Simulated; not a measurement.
```
CELL_PARAMETERS angstrom
      4.27009     0.00000     0.00000
     -2.13504     3.69801     0.00000
      0.00000     0.00000    34.86513
ATOMIC_POSITIONS crystal
  Sr 0.00000 0.00000 0.00000
  Sr 0.33333 0.66667 0.10000
  Sr 0.66667 0.33333 0.20000
  Sr 0.00000 0.00000 0.30000
  Sr 0.33333 0.66667 0.40000
  Sr 0.66667 0.33333 0.50000
  Sr 0.00000 0.00000 0.60000
  Sr 0.33333 0.66667 0.70000
  Sr 0.66667 0.33333 0.80000
  Sr 0.33333 0.66667 0.90000
```

Computed with PBE (plane waves to 420 eV, PAW). Spin–orbit coupling is left out. Its k-point mesh 27×27×5, Fermi–Dirac width 0.1 eV.

Question: This stack holds a planar fault. Which, and at what energy?

Answer: 1 × extrinsic fault in 3C of Sr, layers hccccccchc; about 10 mJ/m² each.
